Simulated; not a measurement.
H on the 1x1 (0001) surface of beta Si3N4 (cut with top plane 4 N + 3 Si), one in a 1x1 cell, energies for each (50.9 Å²). Energies are against ½ H2(g), without zero-point or thermal terms; each row is named by its start (#2, #3: further inequivalent places of a kind).

Host crystal: beta Si3N4, with a band gap (PBE, scalar-relativistic without spin-orbit coupling).

Level of theory: PBE (plane waves to 420 eV, PAW).

Set-up: 43 atoms, 7.8 Å thick at the start under the adsorbate (thin: gaps and levels are the slab's own); mesh 3x3x1; 0.01 eV smearing; dipole correction on; 21 atoms held, the rest relaxed; each run with such symmetry as its start has; spin-polarised, no spin-orbit, no U, no dispersion correction.

A negative adsorption energy means that the adsorbate is more stable on the surface than in its reference. Starts that drift may end in the same place. Heights count from the host atoms within 0.3 Å of the top one. Moments of ungapped slabs depend on the mesh.

```tsv
starting site	E_ads (eV)	height (Å)	nearest host atom (Å)	bonded to	change of the vacuum step (eV)	lateral drift (Å)	moment (μB)
top N	1.08	1.03	N 1.03	N	-0.85	0.0	1.0
top N #2	-0.91	0.73	N 1.02	N	-0.47	0.6	1.0
top Si	-0.16	1.15	Si 1.47	Si	0.35	1.2	0.8
over Si at depth 1.6 Å	-0.91	0.73	N 1.02	N	-0.47	0.7	1.0
over N at depth 1.7 Å	0.58	-0.25	N 1.04	N	0.26	0.0	1.0
hollow beside Si	-0.16	1.15	Si 1.47	Si	0.35	1.2	0.8
hollow N-N-Si-Si	-0.16	1.15	Si 1.47	Si	0.35	1.5	0.8
```
